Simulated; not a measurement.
Base system: a 12-atom supercell of Nb in the bcc (W type) structure (space group Im-3m, No. 229) at its relaxed geometry.

```xyz
12
Lattice="-3.3096 3.3096 3.3096 3.3096 -3.3096 3.3096 4.9644 4.9644 -1.6548" Properties=species:S:1:pos:R:3 pbc="T T T"
Nb     0.0000     0.0000     0.0000
Nb     1.6548    -1.6548     1.6548
Nb    -1.6548     1.6548     1.6548
Nb     0.0000     0.0000     3.3096
Nb     1.6548     1.6548     1.6548
Nb     3.3096     3.3096     0.0000
Nb     3.3096     0.0000     3.3096
Nb     4.9644     1.6548     1.6548
Nb     0.0000     3.3096     3.3096
Nb     1.6548     4.9644     1.6548
Nb     1.6548     1.6548     4.9644
Nb     3.3096     3.3096     3.3096
```

Calculations: PBE, no spin-orbit coupling.

One neutral defect a cell, atoms relaxed at fixed cell.

One change was made to it. Results:

```csv
quantity,base,after
pressure,0.2 GPa,0.4 GPa
largest displacement of a host atom from its site in the perfect cell,–,0.02 Å
```

**Question.** Name the change that was made.
A) Mo on a Nb site, symmetric start (arrangement A)
B) Mo on a Nb site (arrangement B)
C) Ta on a Nb site (arrangement B)

**Answer.** C, Ta on a Nb site (arrangement B). For comparison, the pressure in the other runs: Mo on a Nb site, symmetric start (arrangement A) gives -2.0 GPa; Mo on a Nb site (arrangement B) gives -2.0 GPa.

In so small a cell the defect repeats every few ångströms: this is an ordered compound, not a dilute defect. Defects with a symmetric start kept the site's symmetry and may sit on a saddle; the others started slightly shaken. The final runs are not spin-polarised. An odd electron count without spin: Nb11Mo.
